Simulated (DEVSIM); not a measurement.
System: Pt/Ta2O5/p-Si capacitor, at 300 K.

```csv
layer (left to right),material,thickness (nm),Na (cm⁻³)
1,Ta2O5,2.80,-
2,Si,3100,3.5e16
```

Metal gate on the left, work function 5.6 eV. Fixed charge at the semiconductor interface 0 cm⁻² (in units of +e); interface traps 5.2e11 cm⁻² eV⁻¹, uniform in energy, neutral level at 0.5 of the gap above the valence band.

Constants are typed, rounded textbook-type inputs, not results; the design itself was drawn at random and stands for no fabricated device. Values at 300 K.

```
parameter      Ta2O5       Si
-------------  -----  -------
gap (eV)         4.4    1.124
affinity (eV)    3.3     4.05
permittivity      24     11.7
Nc (cm⁻³)          -  2.86e19
Nv (cm⁻³)          -   3.1e19
```

DEVSIM, 1D Poisson equation in equilibrium, Boltzmann statistics, complete ionisation; no quantum confinement or tunnelling. Metal contacts follow the ideal Schottky-Mott rule: no Fermi-level pinning, no interface dipoles.

The gate work function was swept, all else fixed.

```json
[
 {"gate work function (eV)": "5.3", "flat-band voltage (V)": "0.30", "threshold voltage (band bending 2φF) (V)": "1.09"},
 {"gate work function (eV)": "5.45", "flat-band voltage (V)": "0.45", "threshold voltage (band bending 2φF) (V)": "1.24"},
 {"gate work function (eV)": "5.6", "flat-band voltage (V)": "0.60", "threshold voltage (band bending 2φF) (V)": "1.39"},
 {"gate work function (eV)": "5.75", "flat-band voltage (V)": "0.75", "threshold voltage (band bending 2φF) (V)": "1.54"},
 {"gate work function (eV)": "5.9", "flat-band voltage (V)": "0.90", "threshold voltage (band bending 2φF) (V)": "1.69"}
]
```

From the first row to the last the flat-band voltage goes from 0.30 to 0.90. From the first row to the last the threshold voltage (band bending 2φF) goes from 1.09 to 1.69.
